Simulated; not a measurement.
# CsBr: response to strain

Consider CsBr in the CsCl type structure (space group Pm-3m, No. 221; a = 4.3890 Å). Axes: x, y, z lie along the cube axes.

Strains are applied to the cell and any free atomic positions relax; under biaxial strain the out-of-plane vector relaxes too.

Level of theory: PBE, spin-orbit coupling left out.

Notes on the quantities. pressure: mean of the normal stresses, compression positive.

```tsv
change	pressure	band gap	gap character	space group	volume per atom
base	0.01 GPa	4.26 eV	indirect, M → Γ	Pm-3m (No. 221)	42.27 Å³
biaxial strain −2.33 %, plane normal [001], relaxed out of plane	0.50 GPa	4.34 eV	indirect, R → Γ	P4/mmm (No. 123)	40.74 Å³
biaxial strain +3.08 %, plane normal [001], relaxed out of plane	-0.55 GPa	3.97 eV	indirect, M → Γ	P4/mmm (No. 123)	44.51 Å³
biaxial strain +4.18 %, plane normal [001], relaxed out of plane	-0.72 GPa	3.87 eV	indirect, M → Γ	P4/mmm (No. 123)	45.36 Å³
biaxial strain −2.12 %, plane normal [110], relaxed out of plane	0.38 GPa	4.30 eV	indirect, Y → Γ	Cmmm (No. 65)	41.19 Å³
biaxial strain −1.75 %, plane normal [110], relaxed out of plane	0.30 GPa	4.29 eV	indirect, Y → Γ	Cmmm (No. 65)	41.38 Å³
biaxial strain +1.34 %, plane normal [110], relaxed out of plane	-0.18 GPa	4.18 eV	indirect, R → Γ	Cmmm (No. 65)	42.97 Å³
isotropic strain +1.36 %	-0.44 GPa	4.11 eV	indirect, M → Γ	Pm-3m (No. 221)	44.02 Å³
uniaxial strain ε_xx = +1.63 %	-0.18 GPa	4.18 eV	indirect, R → Γ	P4/mmm (No. 123)	42.96 Å³
tensor shear ε_xz = −0.79 %	0.01 GPa	4.26 eV	indirect, Y → Γ	Cmmm (No. 65)	42.27 Å³
```

Whether these cells are dynamically stable was not tested. Labels are those of the standard path for the cell's own space group.
